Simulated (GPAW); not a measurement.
## A short convergence ladder for CaGaGeH (P3m1, 4 atoms in the cell)

```
CaGaGeH
1.0
    4.13215     0.00000     0.00000
   -2.06607     3.57854     0.00000
    0.00000     0.00000     4.77483
Ca Ga Ge H
1 1 1 1
Direct
  0.33333   0.66667   0.01048
  0.00000   0.00000   0.56511
  0.66667   0.33333   0.42438
  0.00000   0.00000   0.92930
```

Base method: LDA (Perdew-Wang 92), GPAW PAW datasets LDA (gpaw-data 1.0.1) (plane waves; GPAW).

Base settings: mode = pw; ecut = 850 eV; xc = LDA; kpts = 3 3 2; mesh shift (steps) = 0 0 0; occupations.name = fermi-dirac; occupations.width = 0 eV; nbands = -8; convergence.forces = 0.001 eV/Å; convergence.bands = -6.

Core times come from one kind of shared machine, to one figure; runs under 30 s give none.

**The relaxed cell against the cutoff**

On CaGaGeH (P3m1, 4 atoms in the cell): atoms on their sites.

In this ladder: convergence.density = 1e-05 e/electron; optimizer = BFGS; fmax = 0.03 eV/Å.

The mesh stays at the base's, so the ladder's end is converged at best in this setting alone.

Only quantities that move along the ladder and can be compared are tabulated; the gap is left out on so coarse a mesh.

```tsv
ecut	relaxed volume (Å³/atom)	relaxation steps	core time / last (rough)
425 eV	16.500	10	0.2
510 eV	16.596	10	0.2
595 eV	16.608	10	0.4
720 eV	16.594	9	0.4
850 eV	16.596	9	0.5
1020 eV	16.626	10	0.8
1275 eV	16.599	9	0.8
1700 eV	16.597	9	1
```

Coarsest ecut that holds the relaxed volume within 0.033 Å³/atom of the last step, with all finer ones: 510 eV, at about 0.2 of the last step's time; the step before is off by 0.097 Å³/atom.

At the lowest cutoff the cell relaxes to a volume 0.6 % smaller than at the highest.

On the base run: the starting cell comes from a database of computed structures (which also holds hypothetical and non-ambient phases and stackings), without a prior relaxation at this level. Its lattice was rescaled by up to half a per cent. One atom was moved a little off its site on purpose.
